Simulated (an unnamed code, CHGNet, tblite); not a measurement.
## Ladder of methods for the enthalpy of formation of CsCl-type CsCl

Reference value: -2.295 eV/atom (measured, 298 K, copied from a table, unchecked, not corrected to a static lattice; as tabulated in NASA TM-4513).

```csv
level (code),value (eV/atom),difference (eV/atom)
IPEA1-xTB (tblite),-1.626 ± 0.2,+0.669
CHGNet 0.3.0,-2.198,+0.097
PBE (unnamed code),-1.963,+0.332
PBE-D4 (unnamed code),-2.067,+0.228
r²SCAN (unnamed code),-2.248,+0.047
```

Leaving aside IPEA1-xTB (doubt noted below), CHGNet 0.3.0 (doubt noted below): Closest of the ranked levels: r²SCAN (+0.047 eV/atom). Farthest off among them: PBE (+0.332 eV/atom). Of the ranked levels only r²SCAN lands within 0.1 eV/atom.

The measured value isn't corrected to a static lattice, so vibrations enter the comparison.  The ± on the IPEA1-xTB value is a rough bar that holds the change against a smaller supercell of caesium metal. Density-functional levels without +SOC have no spin–orbit coupling, which shifts binding energies of heavy elements. IPEA1-xTB: this parameter set was refitted to ionisation energies, not structures. IPEA1-xTB: the run uses a supercell at the zone centre in place of a k mesh. IPEA1-xTB: the reference cell of caesium metal lies far from the real one at this level, which shifts the enthalpy of formation. CHGNet 0.3.0: a reference is a gas molecule, outside the model's training data. CHGNet 0.3.0: the energies of CHGNet 0.3.0 can hold anion corrections fitted to measured formation enthalpies. Each level is taken at its own relaxed cell. The unnamed code's density-functional and Hartree–Fock values are scalar-relativistic unless marked +SOC, with PAW data made under PBE.

Machine-learned potentials (CHGNet 0.3.0) are trained on DFT data: a solid inside that data is no test of them.

Differences are worked out from the printed values.

The unnamed code is an electronic-structure program.
